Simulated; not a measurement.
**PbTe, thickness series**

Start from PbTe in the rock salt structure (space group Fm-3m, No. 225; a = 6.443 Å). Axes: x, y, z lie along the cube axes.

Free-standing slabs (2 atom(s) a layer) normal to the z axis with 15 Å of vacuum; in-plane cell held at bulk. Atoms were relaxed within each slab's starting symmetry, so the single layer stays flat and slabs with an odd number of layers keep a mirror plane through the middle layer.

Computed with PBEsol (PAW, no SOC).

Notes on the quantities. excess energy per area of both faces: slab less bulk energy over the cell's area: twice a surface energy; layer's space group: with vacuum.

```json
[
 {"variant": "base", "band gap": "0.65 eV", "excess energy per area of both faces": "–", "layer's space group": "–"},
 {"variant": "1 layer", "band gap": "[?]", "excess energy per area of both faces": "–", "layer's space group": "P4/mmm (No. 123)"},
 {"variant": "2 layers", "band gap": "[?]", "excess energy per area of both faces": "0.37 J/m²", "layer's space group": "P4/nmm (No. 129)"},
 {"variant": "3 layers", "band gap": "0.78 eV", "excess energy per area of both faces": "0.54 J/m²", "layer's space group": "P4/mmm (No. 123)"},
 {"variant": "4 layers", "band gap": "1.05 eV", "excess energy per area of both faces": "[?]", "layer's space group": "P4/nmm (No. 129)"},
 {"variant": "5 layers", "band gap": "0.78 eV", "excess energy per area of both faces": "0.49 J/m²", "layer's space group": "P4/mmm (No. 123)"},
 {"variant": "6 layers", "band gap": "0.93 eV", "excess energy per area of both faces": "0.46 J/m²", "layer's space group": "P4/nmm (No. 129)"},
 {"variant": "7 layers", "band gap": "0.74 eV", "excess energy per area of both faces": "0.47 J/m²", "layer's space group": "P4/mmm (No. 123)"}
]
```

Question: What belongs in the blanks?

Answer: 
- 1 layer, band gap: 0.35 eV
- 2 layers, band gap: 1.16 eV
- 4 layers, excess energy per area of both faces: 0.44 J/m²

The excess energy carries the mismatch between the slab's and the bulk's meshes. Spin-orbit coupling, missing from these runs, strongly narrows bulk PbTe's gap and can change the slabs' gaps as much, so these gaps shouldn't be set against measured ones. Whether the slabs would lower their energy by breaking their symmetry, as by buckling of the flat single layer, was not tested.
